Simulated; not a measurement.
## A computed series for W: response to strain

Consider W in the bcc (W type) structure (space group Im-3m, No. 229; a = 3.1542 Å; relaxed with 0.1 eV smearing). Axes: x, y, z lie along the cube axes.

Strains are applied to the cell and any free atomic positions relax; under biaxial strain the out-of-plane vector relaxes too.

Computed with PBEsol (PAW, no SOC).

Candidates:
(a) biaxial strain −1.00 %, plane normal [001], relaxed out of plane
(b) biaxial strain −1.50 %, plane normal [001], relaxed out of plane
(c) biaxial strain +1.50 %, plane normal [001], relaxed out of plane
(d) biaxial strain +3.00 %, plane normal [001], relaxed out of plane
(e) biaxial strain −0.50 %, plane normal [001], relaxed out of plane

Order them by out-of-plane strain, lowest first.

(d) biaxial strain +3.00 %, plane normal [001], relaxed out of plane (-2.17 %), (c) biaxial strain +1.50 %, plane normal [001], relaxed out of plane (-1.12 %), (e) biaxial strain −0.50 %, plane normal [001], relaxed out of plane (+0.40 %), (a) biaxial strain −1.00 %, plane normal [001], relaxed out of plane (+0.81 %), (b) biaxial strain −1.50 %, plane normal [001], relaxed out of plane (+1.24 %)

Whether these cells are dynamically stable was not tested. All final runs are without spin polarisation.
